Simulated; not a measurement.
Consider a 32-atom cell of (Ga,Si)(N,C) started in the wurtzite structure, site fractions Ga 0.250, Si 0.750, N 0.250, C 0.750, short-range order +0.06 among the nearest mixed sites of the first mixed sublattice (0 is random, a negative value favours unlike neighbours), space group P1 at the end. Its start, already relaxed with the learned potential CHGNet:

```xyz
32
Lattice="6.2341 0.0026 -0.0004 -3.1148 5.4048 0.0015 -0.0007 0.0025 10.2147" Properties=species:S:1:pos:R:3 pbc="T T T"
Ga     0.0572     1.8024     0.0457
Si    -0.0030     1.7983     5.0860
Ga    -1.5654     4.5500     0.0568
Si    -1.5627     4.5058     5.0823
Si     3.0750     1.8100    -0.0001
Si     3.1221     1.8037     5.0894
Si     1.5642     4.4764     0.0160
Si     1.5660     4.5082     5.1039
Si     1.5574     0.9036     2.5964
Si     1.5696     0.8533     7.6151
Si    -0.0002     3.6057     2.5998
Ga    -0.0021     3.6549     7.6640
Si     4.6757     0.9092     2.5736
Si     4.6454     0.8338     7.6169
Si     3.1166     3.6005     2.5649
Ga     3.1340     3.6447     7.6846
C     -0.0059     1.8095     2.0113
N     -0.0412     1.7078     7.0364
C     -1.5512     4.5089     2.0445
C     -1.5572     4.5711     6.9174
C      3.1262     1.7829     1.9094
N      3.1447     1.7036     6.9814
C      1.5450     4.5245     1.9162
C      1.5673     4.5746     6.9533
C      1.5620     0.9351     4.5082
C      1.6262     0.9563     9.4387
C      0.0125     3.5866     4.5060
N      0.0982     3.6811     9.6352
C      4.6714     0.9182     4.4887
N      4.5735     0.8835     9.4562
C      3.1086     3.5817     4.4760
C      3.0683     3.5694     9.6458
```

The mixing enthalpy is taken against the end members in the wurtzite type (which need not be the stable form of CSi), relaxed in the same cell and mesh.

The numbers are results of PBE (plane waves to 420 eV, PAW), not measurements. Scalar-relativistic, without spin–orbit coupling; PBE gaps are too small against experiment. Its k-point mesh 4×4×2, Fermi–Dirac width 0.01 eV.

| end member | weight | volume per atom (Å³) | PBE gap (eV) |
|---|---|---|---|
| GaN | 0.250 | 11.76 | 1.71 |
| CSi | 0.750 | 10.50 | 2.31 |

Question: Predict the alloy's volume, bond lengths, mixing enthalpy and gap.

Answer: 
| Property | Result |
|---|---|
| volume per atom | 10.77 Å³ |
| C–Si bonds (within 1.22 times the sum of covalent radii) | 1.888 Å on average, from 1.795 to 1.934 (38) |
| C–Ga bonds (within 1.22 times the sum of covalent radii) | 1.971 Å on average, from 1.944 to 2.015 (10) |
| N–Si bonds (within 1.22 times the sum of covalent radii) | 1.884 Å on average, from 1.765 to 1.954 (10) |
| Ga–N bonds (within 1.22 times the sum of covalent radii) | 2.032 Å on average, from 1.962 to 2.107 (6) |
| mixing enthalpy per site of the first mixed sublattice | 105 meV |
| departure of the mean lattice parameter from Vegard's line | under 0.15 % |
| PBE gap over the mesh and listed points off it | 1.81 eV |
